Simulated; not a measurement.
BAs under load (space group R3m), PBE with spin-orbit coupling, rigid bands run with an electronic-structure code. Condition of this run: biaxial stress in (111) of 3.2 GPa (compression positive) (the target of the relaxation). Band gap 1.07 eV, N_c = 3.65e19 cm⁻³ and N_v = 6.37e18 cm⁻³ at 300 K, conductivity masses of 0.309 mₑ (electrons) and 0.347 mₑ (holes). Take k_BT = 0.02585 eV.

Question: A film of it is 8 nm thick. Estimate the confinement energies in an infinite well.

Answer: ħ²π²/(2m t²) = 0.376 eV·nm²/(m/mₑ × t²) gives 19.0 meV for electrons and 16.9 meV for holes, so the gap would widen to about 1.11 eV. Finite barriers and nonparabolic bands lower this, and with several valleys or bands the heaviest mass along the normal sets the lowest level, not this average.

Question: What built-in voltage has an abrupt junction with N_A = 1e17 and N_D = 1e18 cm⁻³, all dopants ionised?

Answer: V_bi = E_g/e − (k_BT/e) ln(N_c N_v/(N_A N_D)) = 1.07 − 0.02585 × 7.75 = 0.87 V, for the computed gap.

Question: Find the intrinsic carrier density and the intrinsic Fermi level.

Answer: n_i = √(N_c N_v) exp(−E_g/2k_BT) = 1.52e19 × exp(−20.69) = 1.6e10 cm⁻³. The level lies (k_BT/2) ln(N_v/N_c) = -23 meV from mid-gap (positive towards the conduction band). Each 0.1 eV added to the gap lowers n_i by a factor of 6.9.

Rigid bands with the computed gap; masses take one relaxation time for all states. Geometry: cell and atoms relaxed with PBEsol.
